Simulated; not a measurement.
# Response to strain in HgF2

The parent structure is HgF$_{2}$ in the fluorite structure (space group Fm-3m, No. 225; a = 5.5388 Å). Axes: x, y, z lie along the cube axes.

Strains are applied to the cell and any free atomic positions relax; under biaxial strain the out-of-plane vector relaxes too.

Method: PBEsol (plane waves to 420 eV, PAW, spin-orbit coupling left out).

| biaxial strain, plane normal [001], relaxed out of plane (%) | out-of-plane strain (%) |
|---|---|
| 0 | 0.00 |
| 0.5 | -0.48 |
| 1 | -0.96 |
| 1.5 | ? |
| 2 | -1.87 |
| 2.5 | -2.30 |
| 3 | -2.73 |

Fit ε⊥ = −νε + γε² (strains in %) to the rows shown and predict the withheld row.

Least squares on the printed values gives ν = 0.98 (the biaxial Poisson response) and γ = 0.024 (largest residual 0.00 %); this predicts -1.42 %, and the run gives -1.42 %, in agreement.

Stability against distortions was not tested.

The program is an electronic-structure code.
